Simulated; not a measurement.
GaAs under load (space group Imm2), the program with r2SCAN with spin-orbit coupling, rigid bands. Condition of this run: uniaxial stress along [110] of -2 GPa (compression positive) (the target of the relaxation). Band gap 0.74 eV, N_c = 2.99e17 cm⁻³ and N_v = 4.51e18 cm⁻³ at 300 K, conductivity masses along z (a = (0.02, 2.86, 2.81) Å; b = (2.86, 0.02, 2.81) Å; c = (2.88, 2.88, 0.00) Å) of 0.0524 mₑ (electrons) and 0.306 mₑ (holes). Take k_BT = 0.02585 eV.

Problem. What thermal injection velocity √(2k_BT/πm) limits a ballistic channel along the direction named?

Solution. 2.35e7 cm/s for electrons and 9.73e6 cm/s for holes, a ratio of √(m_h/m_e) = 2.42, for dilute carriers.

Problem. Find the intrinsic carrier density and the intrinsic Fermi level.

Solution. n_i = √(N_c N_v) exp(−E_g/2k_BT) = 1.16e18 × exp(−14.31) = 7.1e11 cm⁻³. The level lies (k_BT/2) ln(N_v/N_c) = 35 meV from mid-gap (positive towards the conduction band). Each 0.1 eV added to the gap lowers n_i by a factor of 6.9.

Problem. A film of it is 8 nm thick, with its normal along the direction named. Estimate the confinement energies in an infinite well.

Solution. ħ²π²/(2m t²) = 0.376 eV·nm²/(m/mₑ × t²) gives 112 meV for electrons and 19.2 meV for holes, so the gap would widen to about 0.87 eV. Finite barriers and nonparabolic bands lower this, and with several valleys or bands the heaviest mass along the normal sets the lowest level, not this average.

Rigid bands with the computed gap; masses take one relaxation time for all states.
